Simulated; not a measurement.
The parent structure is SiO₂ in the rutile structure (space group P4_2/mnm, No. 136; a = 4.236 Å, c = 2.690 Å). Axes: x, y, z lie along a, b, c of the conventional cell.

Computed with DFT with PBE, PAW potentials and a 420 eV plane-wave cutoff, scalar-relativistic without spin-orbit coupling, earlier PAW set.

Base values:

```
Quantity                        Result
-----------------------------  -------
Band gap                       5.05 eV
Width of the top valence band  2.56 eV
```

It is then changed as follows: tensile biaxial strain of 0.98 % in the plane normal to [001], as in epitaxy on a mismatched substrate; the out-of-plane cell vector and the atoms relax.

Question: What does the calculation give for the band gap, ratio −ε⊥/ε∥ and width of the top valence band after the change?

Answer: The band gap shrinks by 0.14 eV to 4.91 eV; the ratio −ε⊥/ε∥ is 0.50; the width of the top valence band drops by 0.04 eV (2.56 eV → 2.52 eV).

No phonon test of stability was made.
